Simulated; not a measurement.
NiS (R3m, No. 160)

Computed with HSE06 (plane waves, PAW).

Settings: plane-wave cutoff 460 eV, 10×10×10 k mesh, Fermi–Dirac smearing 0.05 eV, spin-polarised with parallel moments, scalar-relativistic PAW data made under PBE.

Cell (relaxed at this level):

```
NiS
1.0
    2.98087    -4.85161    -0.03642
    2.98087     4.85161    -0.03642
   -4.87922     0.00000     2.93569
Ni S
3 3
Direct
  0.99038   0.99038   0.73350
  0.99038   0.73350   0.99038
  0.73350   0.99038   0.99038
  0.28073   0.28073   0.61107
  0.28073   0.61107   0.28073
  0.61107   0.28073   0.28073
```
The run started spin-polarised and ended ferromagnetic, with equal, parallel moments on the three Ni atoms.

```
Quantity                                                Result
-----------------------------------------------  -------------
band gap                                         zero (no gap)
magnetic moment (largest site, within a sphere)        0.35 μB
```

Note: the magnetic order was assumed, not searched for or taken from measurement; moments this small hang on the smearing and the k mesh, and real millerite (this phase) is a Pauli-paramagnetic metal without ordered moments, so the moment here disagrees with experiment, though without a non-magnetic run to compare it can't be put down to HSE06 itself; the moments ended far under their starting size, a low-moment state that need not be the lowest.

Moments are spin moments.

The computed numbers hold no vibrational or temperature effects.
